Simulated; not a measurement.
Subject: the formation energy of AlRh (CsCl type, Pm-3m) from the elements. Reaction: Rh (fcc) + Al (fcc) → AlRh (CsCl type). A negative value means that the right-hand side lies lower. The value is per atom of the solid.

AlRh (CsCl type, Pm-3m), 2 atoms in the cell; this is a cell whose start was taken from, or built on, an entry of a structure database, and that this text hasn't matched to a measured one; spin state with PBE: run without spin, k-point mesh 16×16×16 on the run's own vectors.
```
CELL_PARAMETERS angstrom
      3.00176     0.00000     0.00000
      0.00000     3.00176     0.00000
      0.00000     0.00000     3.00176
ATOMIC_POSITIONS crystal
  Al 0.00000 0.00000 0.00000
  Rh 0.50000 0.50000 0.50000
```

Rh (fcc, Fm-3m), 1 atom in the cell; spin state with PBE: run without spin, k-point mesh 26×26×26 on the run's own vectors. Conventional cell: a = b = c = 3.832 Å, α = β = γ = 90.00°.

Al (fcc, Fm-3m), 1 atom in the cell, k-point mesh 26×26×26 on the run's own vectors. Conventional cell: a = b = c = 4.041 Å, α = β = γ = 90.00°.

Computed with an electronic-structure code (plane waves, PAW), its PAW set soft_1, cutoff 500 eV. The structures are at rest with PBE; other levels are single points on them. Neutral cells; Fermi-Dirac smearing of at most 0.10 eV in the solids, energies taken to zero width. The lattices are those relaxed with PBE, so at other levels the solids can be strained. A dispersion term (D3(BJ), or D4 for r2SCAN) was computed beside these levels and is taken off wherever the name lacks it. Space groups of crystals are read within 0.01 Å. Nuclei at rest; no vibrational terms.

Q: What is the computed value (r2SCAN)?

A: -1.17 eV/atom, for Rh (fcc) + Al (fcc) → AlRh (CsCl type).

The program is a code for electronic structure.
